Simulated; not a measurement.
The parent structure is HfS₂ in the CdI2 type structure (space group P-3m1, No. 164; a = 3.547 Å, c = 5.577 Å; layered, stacked along the Cartesian z axis).

Structures relaxed with DFT with PBEsol-D3(BJ), PAW potentials and a 420 eV plane-wave cutoff, no spin-orbit coupling.

Base:

Simulated powder pattern, Cu Kα, λ = 1.54184 Å (kinematic, ideal powder, no thermal factors, no anomalous dispersion; the 10 strongest lines at most, above 2 %, up to 2θ = 90°):

| 2θ (°) | I/Imax (%) | hkl |
|---|---|---|
| 15.89 | 80 | (001) |
| 29.07 | 41 | (100) |
| 33.30 | 100 | (011) |
| 43.85 | 58 | (102) |
| 51.52 | 24 | (110) |
| 54.27 | 22 | (111) |
| 57.99 | 19 | (103) |
| 62.74 | 17 | (201) |
| 69.92 | 15 | (022) |
| 85.40 | 15 | (121) |

Perturbation: full substitution Hf → Ta, then cell and atoms are relaxed.

Task: How do the reflections move or split?

Result: 
Simulated powder pattern, Cu Kα, λ = 1.54184 Å (kinematic, ideal powder, no thermal factors, no anomalous dispersion; the 10 strongest lines at most, above 2 %, up to 2θ = 90°):

| 2θ (°) | I/Imax (%) | hkl |
|---|---|---|
| 15.86 | 85 | (001) |
| 31.55 | 39 | (100) |
| 35.50 | 100 | (011) |
| 45.58 | 59 | (102) |
| 56.18 | 21 | (110) |
| 58.77 | 19 | (111) |
| 59.36 | 18 | (103) |
| 68.24 | 15 | (201) |
| 75.14 | 14 | (022) |
| 77.64 | 13 | (113) |

The indices refer to each structure's own conventional cell; one index is shown for lines that coincide.

No phonon test of stability was made. The final runs are not spin-polarised. An odd electron count without spin: TaS2.
